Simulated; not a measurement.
The reference is HfN in the rock salt structure (space group Fm-3m, No. 225; a = 4.548 Å; relaxed with 0.1 eV smearing). Axes: x, y, z lie along the cube axes.

Level of theory: PBE, PAW, 420 eV (spin-orbit coupling left out).

Base values:

The shortest interatomic distance comes out as 2.274 Å.

The change: the cell is stretched by 3.00 % along z with no lateral relaxation; the atoms relax in the strained cell.

**Question.** Estimate the effect on the energy relative to the base, stress and shortest interatomic distance.

**Answer.** The energy increases by 17 meV/atom; the stress (xx, yy, zz, yz, xz, xy; compression positive) amounts to (-3.1, -3.1, -14.3, 0.0, 0.0, 0.0) GPa; the shortest interatomic distance stays 2.274 Å.

Whether these cells are dynamically stable was not tested. The final runs are not spin-polarised. An odd electron count without spin: HfN.
